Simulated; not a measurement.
Adsorption energy and surface dipole of O on the 1x1 (111) surface of fcc Pt, one in a 3x3 cell, started at the site 'bridge Pt-Pt (span 2.8 Å)', worked from the runs' numbers; total energies count from the potentials' own zero.

Calculation: PBE (plane waves to 420 eV, PAW).

Set-up: 37 atoms, 6.9 Å thick at the start under the adsorbate (thin: gaps and levels are the slab's own); mesh 4x4x1; 0.1 eV smearing; dipole correction on; 18 atoms held, the rest relaxed; held to the start's symmetry, so lower structures may exist; no spin, no spin-orbit, no U, no dispersion correction. At the end it is bonded to 3 Pt. In PBE it is, or lies within 0.03 eV of, the lowest of the starts that converged.

```json
[
 {"quantity": "slab with the adsorbate", "value": "-451383.537 eV"},
 {"quantity": "clean slab, same cell and mesh", "value": "-450817.463 eV"},
 {"quantity": "reference, ½ O2(g)", "value": "-564.968 eV"},
 {"quantity": "area of the cell", "value": "61.42 Å²"},
 {"quantity": "change of the step from the bottom to the top vacuum level", "value": "0.049 eV"}
]
```

Q: What is the adsorption energy against this reference?

A: E(slab + adsorbate) − E(slab) − E(reference) = -1.11 eV, so in this state the adsorbate is more stable than in the reference, at a coverage of 1.63 a nm².
